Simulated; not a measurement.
(Si,Ge) alloys, hexagonal diamond (lonsdaleite) start, 32-atom cells

Cells and atoms relaxed. Order is of the mixed sites (0 random, negative unlike neighbours favoured); cells of high symmetry are ordered arrangements. Sheared cells and those that changed their type are left out. Enthalpies are against end members in the hexagonal diamond (lonsdaleite) type. The hexagonal diamond (lonsdaleite) type need not be the stable form of every end member, so that mixing against the stable forms can cost more.

Calculation: PBE (plane waves to 420 eV, PAW). Spin–orbit coupling is left out; PBE gaps are too small against experiment. Gaps are read on the 3×3×3 k-mesh of the run, so band edges between its points can be missed.

```
site fractions      space group  order in the first shell  volume (Å³/atom)  mixing enthalpy (meV a site of the first mixed sublattice)  PBE gap (eV)
------------------  -----------  ------------------------  ----------------  ----------------------------------------------------------  ------------
Si 0.125, Ge 0.875           P1                      0.00             23.35                                                           8          0.05
Si 0.500, Ge 0.500           P1                      0.00             21.94                                                          16          0.34
Si 0.750, Ge 0.250           P1                      0.00             21.15                                                          11          0.38
Si 0.875, Ge 0.125           P1                      0.00             20.78                                                           6          0.39
```
